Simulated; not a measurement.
Take ZnS in the wurtzite structure (space group P6_3mc, No. 186; a = 3.845 Å, c = 6.306 Å) as the base. Axes: x lies along a and z along c of the hexagonal cell.

It is then changed as follows: uniaxial strain ε_xx = +2.68 %, all other strain components held at zero; the atoms relax in the strained cell.

Levels (PAW, earlier PAW set): PBE (420 eV, no SOC); PBE+SOC (420 eV, noncollinear with spin-orbit coupling).

The geometry is relaxed with PBE.

- PBE lowest conduction level above the VBM at special points = Γ 1.94 eV; Z 3.30 eV; Y 3.41 eV; T 3.45 eV
- PBE hole mass = 0.17, 1.6, 1.7 mₑ (at Γ)
- PBE valence-band top at Γ = 0.00, -0.06, -0.10 eV

With PBE+SOC at the same geometry, the lowest conduction level above the VBM at special points becomes Γ 1.93 eV; Z 3.29 eV; Y 3.40 eV; T 3.44 eV (PBE: Γ 1.94 eV; Z 3.30 eV; Y 3.41 eV; T 3.45 eV); the hole mass (principal values) becomes 0.18, 1.0, 1.4 mₑ (at Γ) (PBE: 0.17, 1.6, 1.7 mₑ (at Γ)); the valence-band top at Γ (three highest Kramers pairs, from the VBM) becomes 0.00, -0.06, -0.12 eV (PBE: 0.00, -0.06, -0.10 eV).

Single points use the geometry relaxed with PBE. The spin-orbit shifts are approximate. The levels and masses belong to the bands next to the band gap. Effective masses come from finite differences of ±0.01 Å⁻¹. Stability against distortions was not tested. Labels are those of the standard path for the cell's own space group.
